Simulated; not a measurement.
Band offset of LiBr/NaCl (110) on LiBr by the potential line-up, from a (110) superlattice of 11 layers of LiBr and 7 of NaCl (both in the rock salt type), in-plane lattice that of LiBr; the cell holds Li11Br11Na7Cl7. Offsets are the edge of NaCl less that of LiBr.

Methods: PBE (plane waves to 420 eV, PAW); HSE06 (plane waves to 420 eV, PAW). Geometries and values that name no level are of the first. Spin–orbit coupling is left out; PBE gaps are too small against experiment. Its k-point mesh 6×5×1, Fermi–Dirac width 0.01 eV. HSE06 ran on meshes of its own (5×4×5); its edges and gaps are taken over the mesh and over extra points off it, mostly where PBE has its edges.

| quantity (eV) | LiBr | NaCl |
|---|---|---|
| valence edge over the bulk's mean potential (HSE06) | -0.120 | -1.787 |
| conduction edge over the same (HSE06) | 6.011 | 4.614 |

In the superlattice the mean electrostatic potential energy in NaCl lies +0.487 eV against that in LiBr (PBE).

Q: Work out the offsets and the type of alignment.

A: Valence: -1.787 − (-0.120) + (+0.487) = -1.18 eV. Conduction: 4.614 − (6.011) + (+0.487) = -0.91 eV. The junction is type II (staggered).
